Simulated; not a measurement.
A thermal frame of Li3OCl (antiperovskite; a metastable compound), cell Li81Cl27O27, with the crystal as the starting point [in the run: it stayed crystalline; mean temperature 686 K (target 700 K); density 1.92 g/cm³, volume +5 % from the start crystal's], from MD with PBE at 700 K. Level of theory: PBE (plane waves, PAW).

plane-wave cutoff: 420 eV
k-points: Γ only
Fermi-Dirac width: 0.060 eV
spin: not polarised; no spin-orbit coupling

A check of the k-sampling: on the last frame of the same run a denser mesh moved the PBE forces by 0.002 eV/Å rms, the static pressure by -0.04 GPa and the free energy by -1 meV/atom.

```
CELL_PARAMETERS angstrom
     11.90871     0.00000     0.00000
      0.00000    11.90871     0.00000
      0.00000     0.00000    11.90871
ATOMIC_POSITIONS crystal
  O  0.13368 0.14572 0.16298
  Cl 0.96300 0.97275 0.01232
  Li 0.16364 0.15616 0.00673
  Li 0.13299 0.99427 0.13918
  Li 0.96549 0.12265 0.16841
  O  0.14181 0.13622 0.47935
  Cl 0.96437 0.98436 0.32714
  Li 0.08514 0.14821 0.32534
  Li 0.15667 0.99239 0.49383
  Li 0.96953 0.14147 0.50885
  O  0.15347 0.15412 0.82567
  Cl 0.96359 0.99408 0.67964
  Li 0.12400 0.17104 0.66113
  Li 0.16568 0.99020 0.82996
  Li 0.99552 0.13721 0.84903
  O  0.13161 0.50561 0.16313
  Cl 0.97174 0.32386 0.99995
  Li 0.15488 0.49968 0.99683
  Li 0.11737 0.32073 0.16783
  Li 0.98527 0.54665 0.14529
  O  0.13498 0.49601 0.48068
  Cl 0.96519 0.33958 0.34233
  Li 0.14243 0.49731 0.32005
  Li 0.13972 0.35315 0.51891
  Li 0.96470 0.52874 0.49169
  O  0.13659 0.48689 0.84128
  Cl 0.98628 0.32210 0.64709
  Li 0.16757 0.49461 0.68987
  Li 0.16338 0.31948 0.82586
  Li 0.97568 0.46828 0.80687
  O  0.13842 0.82958 0.17234
  Cl 0.97014 0.67438 0.98660
  Li 0.12871 0.82985 0.99832
  Li 0.14466 0.66750 0.16435
  Li 0.98784 0.82404 0.18089
  O  0.13050 0.82722 0.48381
  Cl 0.96685 0.68877 0.32547
  Li 0.15556 0.83047 0.33165
  Li 0.16235 0.65011 0.46741
  Li 0.97704 0.79214 0.52710
  O  0.14948 0.82749 0.83492
  Cl 0.96974 0.63676 0.69513
  Li 0.15706 0.83415 0.65094
  Li 0.13221 0.65971 0.82521
  Li 0.97081 0.82937 0.82878
  O  0.48063 0.15669 0.14722
  Cl 0.27945 0.99910 0.01371
  Li 0.48067 0.14345 0.99115
  Li 0.44658 0.00000 0.19419
  Li 0.30808 0.17265 0.15381
  O  0.47564 0.17069 0.50002
  Cl 0.31030 0.96986 0.33558
  Li 0.49082 0.15883 0.32489
  Li 0.48975 0.99860 0.52157
  Li 0.31050 0.14730 0.49657
  O  0.46506 0.14383 0.81882
  Cl 0.31531 0.98657 0.63181
  Li 0.46379 0.16302 0.66292
  Li 0.50112 0.99907 0.81754
  Li 0.31224 0.13738 0.83000
  O  0.51375 0.51032 0.16225
  Cl 0.28608 0.32848 0.00244
  Li 0.49301 0.52502 0.00779
  Li 0.52381 0.33810 0.15650
  Li 0.27771 0.48779 0.16819
  O  0.48763 0.49125 0.48297
  Cl 0.30248 0.34879 0.30459
  Li 0.49841 0.50423 0.31731
  Li 0.49612 0.32841 0.50188
  Li 0.30368 0.47295 0.49328
  O  0.50090 0.51280 0.84470
  Cl 0.29845 0.33761 0.67131
  Li 0.52146 0.48578 0.65888
  Li 0.49329 0.28959 0.83660
  Li 0.32524 0.49327 0.83769
  O  0.47816 0.83376 0.17395
  Cl 0.30872 0.63070 0.00733
  Li 0.49760 0.82944 0.00870
  Li 0.45341 0.67748 0.17160
  Li 0.29997 0.84895 0.16284
  O  0.46645 0.81666 0.52352
  Cl 0.31527 0.64168 0.31350
  Li 0.45330 0.82436 0.32059
  Li 0.45861 0.64660 0.50564
  Li 0.31656 0.81787 0.51721
  O  0.48128 0.83385 0.84287
  Cl 0.30386 0.64961 0.65577
  Li 0.47450 0.82765 0.66616
  Li 0.47563 0.68752 0.84098
  Li 0.31150 0.83953 0.84168
  O  0.81368 0.15366 0.16640
  Cl 0.64014 0.98795 0.98457
  Li 0.84461 0.17164 0.00846
  Li 0.83223 0.97695 0.18639
  Li 0.63639 0.14509 0.15202
  O  0.82459 0.14636 0.49014
  Cl 0.62490 0.99047 0.33713
  Li 0.82377 0.13708 0.34492
  Li 0.78899 0.98337 0.51104
  Li 0.64173 0.14519 0.50169
  O  0.81725 0.15486 0.82744
  Cl 0.63703 0.98954 0.67807
  Li 0.82402 0.14370 0.66808
  Li 0.79922 0.99414 0.85433
  Li 0.65938 0.15684 0.83761
  O  0.81246 0.51303 0.16413
  Cl 0.64984 0.31150 0.97884
  Li 0.83124 0.49004 0.97700
  Li 0.80844 0.32221 0.17507
  Li 0.65334 0.53892 0.16136
  O  0.81116 0.49847 0.50983
  Cl 0.65566 0.29327 0.33643
  Li 0.83452 0.52539 0.30852
  Li 0.80941 0.33940 0.49202
  Li 0.65382 0.51012 0.47721
  O  0.82667 0.48166 0.82503
  Cl 0.63496 0.32715 0.66888
  Li 0.79120 0.51582 0.65540
  Li 0.84310 0.31886 0.81501
  Li 0.63909 0.51147 0.83490
  O  0.81845 0.83295 0.17399
  Cl 0.67404 0.65415 0.99615
  Li 0.82824 0.81984 0.99546
  Li 0.79317 0.67926 0.17754
  Li 0.63222 0.83418 0.17726
  O  0.80148 0.80719 0.50849
  Cl 0.63503 0.67326 0.32134
  Li 0.81260 0.81140 0.32944
  Li 0.80881 0.66112 0.52414
  Li 0.63398 0.79357 0.50739
  O  0.81161 0.83118 0.84737
  Cl 0.65317 0.67192 0.67962
  Li 0.78928 0.84388 0.66731
  Li 0.81840 0.64476 0.82976
  Li 0.65525 0.82620 0.85206
```

### Question
Give the forces on atoms 4, 28, 58, 66, 115, 132 (eV/Å), the static pressure (no kinetic part).

### Answer

```tsv
atom	Fx Fy Fz
Li4	-0.115 -0.306 0.692
Li28	-0.435 0.164 -0.417
Li58	0.140 0.194 -0.290
O66	0.236 0.144 0.809
Li115	-0.206 -0.304 -0.181
Cl132	-0.129 -0.414 -0.118
```
static pressure (no kinetic part): -0.39 GPa
